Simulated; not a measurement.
Related cells compared by their band gap.

Cell A: BP (zinc blende, F-43m), 2 atoms in the cell, k-point mesh 12×12×12 on the run's own vectors.
```cif
data_B4P4
_chemical_formula_sum 'B4 P4'
_space_group_name_H-M_alt 'F-43m'
_space_group_IT_number 216
_space_group_name_Hall 'F -4 2 3'
_cell_length_a 4.54828
_cell_length_b 4.54828
_cell_length_c 4.54828
_cell_angle_alpha 90.000
_cell_angle_beta 90.000
_cell_angle_gamma 90.000
loop_
_atom_site_label
_atom_site_type_symbol
_atom_site_symmetry_multiplicity
_atom_site_Wyckoff_symbol
_atom_site_fract_x
_atom_site_fract_y
_atom_site_fract_z
_atom_site_occupancy
B1 B 4 a 0.00000 0.00000 0.00000 1
P1 P 4 d 0.75000 0.75000 0.75000 1
```
(The calculation used a cell of 2 atoms; values per cell refer to that cell.)

Cell B: GaN (wurtzite, P6₃mc), 4 atoms in the cell, k-point mesh 12×12×8 on the run's own vectors.
```
GaN
1.0
    3.21837     0.00000     0.00000
   -1.60919     2.78719     0.00000
    0.00000     0.00000     5.24322
Ga N
2 2
Direct
  0.66667   0.33333   0.59164
  0.33333   0.66667   0.09164
  0.66667   0.33333   0.96836
  0.33333   0.66667   0.46836
```

Cell C: ZnS (zinc blende, F-43m), 2 atoms in the cell, k-point mesh 12×12×12 on the run's own vectors.
```
ZnS
1.0
    0.00000     2.72174     2.72174
    2.72174     0.00000     2.72174
    2.72174     2.72174     0.00000
Zn S
1 1
Direct
  0.00000   0.00000   0.00000
  0.25000   0.25000   0.25000
```

Cell D: LiNbO3 (R3c), 10 atoms in the cell; spin state with PBE: run without spin, k-point mesh 8×8×8 on the run's own vectors.
LiNbO$_{3}$ is modelled in the trigonal space group R3c, hexagonal axes (No. 161), Pearson symbol hR10. Lattice parameters: a = b = 5.1899 Å, c = 14.0145 Å, α = β = 90.00°, γ = 120.00°. Li on 6a has 3 O at 2.084 Å and 3 O at 2.265 Å. Nb on 6a is surrounded by 3 O at 1.884 Å and 3 O at 2.159 Å (octahedral). O on 18b is surrounded by 1 Nb at 1.884 Å and 1 Nb at 2.159 Å and 1 Li at 2.084 Å and 1 Li at 2.265 Å. (Neighbours: up to the widest gap in distance over summed covalent radii, below 1.35, at either atom; cation-cation and far metal-metal contacts left out.)
(The calculation used a cell of 10 atoms; values per cell refer to that cell.)

Cell E: BN (zinc blende, F-43m), 2 atoms in the cell, k-point mesh 16×16×16 on the run's own vectors.
Space group F-43m (No. 216); a = b = c = 3.625 Å, α = β = γ = 90.00°

| atom | site | symmetry | x | y | z |
|---|---|---|---|---|---|
| B | 4a | -43m | 0.0000 | 0.0000 | 0.0000 |
| N | 4d | -43m | 0.7500 | 0.7500 | 0.7500 |
(The calculation used a cell of 2 atoms; values per cell refer to that cell.)

Plane-wave PAW calculations with the program, its default PAW set, cutoff 420 eV, 500 eV for r2SCAN. The structures are at rest with PBE; other levels are single points on them. Neutral cells; Fermi-Dirac smearing of at most 0.05 eV in the solids, energies taken to zero width. The lattices are those relaxed with PBE, so at other levels the solids can be strained, which adds to the spread. Cells are local rest points, mostly with their start's symmetry. The d electrons get no Hubbard U. The runs are scalar-relativistic, without spin-orbit coupling. A dispersion term ran beside these levels; it doesn't touch the electrons. Gaps are highest filled to lowest empty Kohn-Sham level on the run's k-point mesh, states of defects and surfaces included; edges off the mesh make the true gap smaller, and under 0.08 eV counts as none.

### Question
Give the band gap (eV) at the level PBE, cell by cell.

### Answer
```json
[
 {"cell": "A", "PBE": "1.25 (indirect)"},
 {"cell": "B", "PBE": "1.71 (direct)"},
 {"cell": "C", "PBE": "2.02 (direct)"},
 {"cell": "D", "PBE": "3.54 (indirect)"},
 {"cell": "E", "PBE": "4.46 (indirect)"}
]
```

With PBE the value is lowest for A and highest for E.

### Question
How do the other levels compare?

### Answer
```csv
system,r2SCAN
A,1.42 (indirect)
B,2.12 (direct)
C,2.57 (direct)
D,3.95 (indirect)
E,4.99 (indirect)
```

With r2SCAN the value is lowest for A and highest for E.
